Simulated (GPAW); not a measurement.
GPAW run on CaF2 (I4mm, 3 atoms in the cell): self-consistent single point.

Method of the run: PBE, GPAW PAW datasets PBE (gpaw-data 1.0.1) (plane waves; GPAW).

The change in words: 1 x 1 x 1 supercell, one Ca atom moved by 0.02 angstrom along z. Reference geometry:
```
CaF2
1.0
    0.00000     2.74365     2.74365
    2.74365     0.00000     2.74365
    2.74365     2.74365     0.00000
Ca F
1 2
Direct
  0.00000   0.00000   0.00000
  0.25000   0.25000   0.25000
  0.75000   0.75000   0.75000
```

Reference input (self-consistent single point, DFT PBE, plane waves, GPAW PAW datasets PBE (gpaw-data 1.0.1)): mode = pw; ecut = 900 eV; xc = PBE; kpts = 5 5 5; mesh shift (steps) = 0 0 0; occupations.name = fermi-dirac; occupations.width = 0.02 eV; nbands = -4; convergence.forces = 0.001 eV/Å; convergence.bands = -2; symmetry.symmorphic = false; symmetry.tolerance = 0.0005. This run's input differs from it in these lines:

```diff
@@ -8,3 +8,3 @@
                     [2.743650, 2.743650, 0.000000]],
-              positions=[[0.000000, 0.000000, 0.000000],
+              positions=[[-0.000000, -0.000000, 0.020001],
                          [1.371825, 1.371825, 1.371825],
```

Log, with long lists cut:

```
     iter     time        total  log10-change:
                         energy   eigst   dens  force
iter:   1 --:--:--   -18.218925   +1.83
iter:   2 --:--:--   -18.006688   +0.53  -1.18
iter:   3 --:--:--   -17.395629   +0.17  -1.23
iter:   4 --:--:--   -17.391538   -0.03  -1.46
iter:   5 --:--:--   -18.118863   -0.07  -1.51
iter:   6 --:--:--   -17.445007   +0.04  -1.44
iter:   7 --:--:--   -17.437386   -0.58  -2.31
iter:   8 --:--:--   -17.444520c  -0.84  -2.64
iter:   9 --:--:--   -17.454201   -0.75  -2.43
iter:  10 --:--:--   -17.446721c  -0.98  -2.27
iter:  11 --:--:--   -17.444638c  -1.07  -2.37
   [... lines left out ...]
iter:  25 --:--:--   -17.438294c  -1.53  -3.79
iter:  26 --:--:--   -17.438295c  -1.50  -4.43c
iter:  27 --:--:--   -17.438294c  -1.69  -4.19c
iter:  28 --:--:--   -17.438294c  -1.71  -4.60c
iter:  29 --:--:--   -17.438294c  -1.97  -4.51c
iter:  30 --:--:--   -17.438293c  -2.09  -4.65c
   [... 50 lines left out ...]
iter:  81 --:--:--   -17.438293c  -6.99  -10.24c
iter:  82 --:--:--   -17.438293c  -6.95  -10.26c
iter:  83 --:--:--   -17.438293c  -7.24  -10.33c
iter:  84 --:--:--   -17.438293c  -7.16  -10.38c
iter:  85 --:--:--   -17.438293c  -7.46c -10.28c
iter:  86 --:--:--   -17.438293c  -7.54c -10.49c -10.15c
Converged after 86 iterations.

Dipole moment: (-0.000000, -0.000000, -0.366951) |e|*Ang

Energy contributions relative to reference atoms: (reference = -23939.030803)

Kinetic:        +19.510988
Potential:      -17.780920
External:        +0.000000
XC:             -18.644988
Entropy (-ST):   -0.000000
Local:           -0.523373
SIC:             +0.000000
--------------------------
Free energy:    -17.438293
Extrapolated:   -17.438293

Showing only first 2 kpts
 Kpt  Band  Eigenvalues  Occupancy
  0    10      0.60762    2.00000
  0    11      0.60763    2.00000
  0    12      8.06529    0.00000
  0    13      9.94403    0.00000

  1    10      0.61928    2.00000
  1    11      0.61943    2.00000
  1    12      9.23366    0.00000
  1    13      9.89538    0.00000

Fermi level: 2.95164

Gap: 7.261 eV
Transition (v -> c):
   [... lines left out ...]
Direct gap: 7.458 eV
Transition at: (s=0, k=0, n=11, [0.00, 0.00, 0.00])
Energy (eV): -17.438293

Forces in eV/Ang:
  0 Ca    0.00000    0.00000   -0.08324
  1 F     0.00000   -0.00000    0.04162
  2 F     0.00000   -0.00000    0.04162

Stress tensor:
     0.000400     0.000000     0.000000
     0.000000     0.000400     0.000000
     0.000000     0.000000     0.000448
Stress (GPa, Voigt): [0.0641 0.0641 0.0718 0.     0.     0.    ]
```

The run converged in 86 iterations. The dipole moment in the log has no physical meaning here: in a bulk crystal it depends on where the cell's boundaries cut the charge density. GPAW prints stress with tension positive. Against the reference run the free energy stays essentially unchanged (within 1 meV/atom), the largest force goes from 0.000 to 0.083 eV/Å and the gap on the mesh hardly changes (7.262 to 7.261 eV).

At such cutoffs GPAW's stress carries a finite-basis (Pulay) error, which enters relaxed cells too; its log prints stress with tension positive.

The starting cell has typed, rounded lattice constants, without a prior relaxation at this level. Its lattice was rescaled by up to half a per cent. For this run, on top of that: 1 x 1 x 1 supercell, one Ca atom moved by 0.02 angstrom along z.

Cost on one core of a shared machine: roughly 2 min.
